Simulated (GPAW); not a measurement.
A self-consistent single point of GaN (P6_3mc, 4 atoms in the cell) with GPAW.

Method of the run: PBEsol, GPAW PAW datasets PBEsol (made by gpaw-setup) (plane waves; GPAW).

```
GaN
1.0
    3.19720     0.00000     0.00000
   -1.59860     2.76886     0.00000
    0.00000     0.00000     5.20700
Ga N
2 2
Direct
  0.66667   0.33333   0.59120
  0.33333   0.66667   0.09120
  0.66667   0.33333   0.96880
  0.33333   0.66667   0.46880
```

Reference input (self-consistent single point, DFT PBE, plane waves, GPAW PAW datasets PBE (gpaw-data 1.0.1)): mode = pw; ecut = 950 eV; xc = PBE; kpts = 6 6 4; mesh shift (steps) = 0 0 0; occupations.name = fermi-dirac; occupations.width = 0.05 eV; nbands = -10; symmetry.symmorphic = false; symmetry.tolerance = 0.0005; maxiter = 120. This run's input differs from it in these lines:

```diff
@@ -15,6 +15,7 @@
 calc = GPAW(mode=PW(950),
-            xc='PBE',
+            xc='PBEsol',
             kpts={'size': (6, 6, 4), 'gamma': True},
             occupations=FermiDirac(0.05),
-            nbands=-10,
+            nbands=-6,
+            convergence={'bands': -4},
             symmetry={'symmorphic': False, 'tolerance': 0.0005},
```

Its files differ too (potentials: GPAW PAW datasets PBEsol (made by gpaw-setup)).

Output, abridged:

```
     iter     time        total  log10-change:
                         energy   eigst   dens
iter:   1 --:--:--   -29.472791   +0.28
iter:   2 --:--:--   -28.569693   -0.92  -0.57
iter:   3 --:--:--   -26.122339   -0.32  -0.62
iter:   4 --:--:--   -26.111898   -1.47  -1.08
iter:   5 --:--:--   -26.113199   -2.12  -1.20
iter:   6 --:--:--   -26.095628   -2.76  -1.82
iter:   7 --:--:--   -26.096456   -4.11  -2.23
iter:   8 --:--:--   -26.092915c  -2.88  -2.19
iter:   9 --:--:--   -26.092914c  -4.28  -3.12
iter:  10 --:--:--   -26.092908c  -5.18  -3.17
iter:  11 --:--:--   -26.092865c  -4.82  -3.19
iter:  12 --:--:--   -26.092863c  -6.51  -3.84
iter:  13 --:--:--   -26.092863c  -7.58c -4.55c
Converged after 13 iterations.

Dipole moment: (-0.000000, 0.000000, 1.272503) |e|*Ang

Energy contributions relative to reference atoms: (reference = -108640.810967)

Kinetic:        +64.422270
Potential:      -57.164745
External:        +0.000000
XC:             -33.697271
Entropy (-ST):   -0.000000
Local:           +0.346883
SIC:             +0.000000
--------------------------
Free energy:    -26.092863
Extrapolated:   -26.092863

Showing only first 2 kpts
 Kpt  Band  Eigenvalues  Occupancy
  0     6      6.18350    2.00000
  0     7      6.18352    2.00000
  0     8      8.10006    0.00000
  0     9     10.40260    0.00000

  1     6      6.02611    2.00000
  1     7      6.02614    2.00000
  1     8      9.31206    0.00000
  1     9     10.51514    0.00000

Fermi level: 7.15365

Gap: 1.917 eV
Transition (v -> c):
   [... lines left out ...]
Energy (eV): -26.092863

Forces in eV/Ang:
  0 Ga   -0.00000    0.00000    0.07014
  1 Ga   -0.00000    0.00000    0.07014
  2 N     0.00000   -0.00000   -0.06881
  3 N     0.00000    0.00000   -0.06881

Stress tensor:
    -0.036517    -0.000000     0.000000
     0.000000    -0.036517     0.000000
     0.000000     0.000000    -0.028770
Stress (GPa, Voigt): [-5.8506 -5.8506 -4.6094  0.      0.     -0.    ]
```

The run converged in 13 iterations. GPAW prints stress with tension positive. Against the reference run the largest force moves little (0.072 to 0.070 eV/Å).

The Ga dataset has 3 valence electrons: the 3d shell is frozen in the core, which affects the gap and the stress of GaN.

The starting cell comes from a database of published, mostly measured structures (it also holds non-ambient and calculated ones), without a prior relaxation at this level.

Cost on one core of a shared machine: roughly 40 s.
